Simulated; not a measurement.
## SnSe2: isotropic strain +0.50 %

The reference is SnSe2 in the CdI2 type structure (space group P-3m1, No. 164; a = 3.7936 Å, c = 5.7438 Å; layered, stacked along the Cartesian z axis).

Perturbation: every lattice vector is stretched by 0.50 %; the atoms relax in the strained cell.

All numbers come from plane-wave PAW DFT at the PBEsol-D3(BJ) level (unnamed code 420 eV), no spin-orbit coupling. Settings: 10×10×6 k-points, 0.05 eV Fermi–Dirac smearing.

The space group stays P-3m1 (No. 164) and the shortest interatomic distance grows by 0.007 Å to 2.711 Å. The energy increases by 0.8 meV/atom and the pressure (mean of the normal stresses, compression positive) goes from zero to -0.7 GPa. The band gap grows from 0.02 to 0.05 eV and stays indirect, K–Γ (79 % along) → k = (0, 0.400, 1/3) in the run's primitive reciprocal basis. The largest internal atomic displacement is 0.012 Å.

Whether these cells are dynamically stable was not tested. The final runs are not spin-polarised. Both gaps are no larger than about the width of the smearing. Their conduction-band edge is the lowest point of the k-mesh, so the true minimum may lie lower and the gaps may be smaller or closed. A small gap of SnSe2 can be the functional's error rather than a property of the material.
